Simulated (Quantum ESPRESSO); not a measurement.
Density of states of Te₂Ru (Pnnm, 6 atoms in the cell).

```
Te2Ru
1.0
    5.33088     0.00000     0.00000
    0.00000     6.43748     0.00000
    0.00000     0.00000     4.04136
Te Ru
4 2
Direct
  0.21981   0.36691   0.00000
  0.78019   0.63309   0.00000
  0.71981   0.13309   0.50000
  0.28019   0.86691   0.50000
  0.00000   0.00000   0.00000
  0.50000   0.50000   0.50000
```

Computed with PBEsol, GBRV 1.5 ultrasoft (PBESOL) pseudopotentials (plane waves; Quantum ESPRESSO).

SCF settings: ecutwfc = 40 Ry; ecutrho = 320 Ry; occupations = smearing; smearing = gaussian; degauss = 0.0036749 Ry; potentials = {Te: te_pbesol_v1.uspp.F.UPF, Ru: ru_pbesol_v1.2.uspp.F.UPF}; K_POINTS = automatic 4 3 5 0 0 0; conv_thr = 1e-10 Ry. Keys of the DOS step: nscf.calculation = nscf; nscf.verbosity = high; nscf.nbnd = 37; nscf.startingwfc = random; nscf.diago_thr_init = 1e-06; nscf.diagonalization = cg; nscf.K_POINTS = automatic 7 5 8 0 0 0; dos.x.fildos = dos.dat; dos.x.Emin = -15 eV; dos.x.Emax = 30 eV; dos.x.DeltaE = 0.05 eV; dos.x.ngauss = 0; dos.x.degauss = 0.02205 Ry.

The starting cell comes from a database of computed structures (which also holds hypothetical and non-ambient phases and stackings), without a prior relaxation at this level. Spin-orbit coupling is off.

Total DOS (both spins), as means of the tabulated values in each energy bin; the zero is the program's Fermi level or highest filled level, and the curve is cut to this window:

```
E (eV) | states/eV/cell
    -7.80 |  0.00
    -7.40 |  0.00
    -7.00 |  0.02
    -6.60 | ## 0.54
    -6.20 | ############# 3.73
    -5.80 | ################## 5.12
    -5.40 | ############# 3.67
    -5.00 | ############# 3.68
    -4.60 | ################ 4.70
    -4.20 | #################### 5.82
    -3.80 | #################### 5.71
    -3.40 | ################# 4.91
    -3.00 | ################# 4.76
    -2.60 | ################### 5.32
    -2.20 | ###################### 6.25
    -1.80 | ########################### 7.80
    -1.40 | ############################## 8.56
    -1.00 | #################### 5.85
    -0.60 | ########### 3.02
    -0.20 | ## 0.67
     0.20 | ### 0.83
     0.60 | ########### 3.18
     1.00 | ################## 5.00
     1.40 | ################ 4.50
     1.80 | ################ 4.46
     2.20 | ############## 3.90
```

The gap on the mesh of the DOS step (7 5 8) is 0.43 eV. The states that the curve shows inside it come from the Gaussian broadening of 0.02205 Ry.
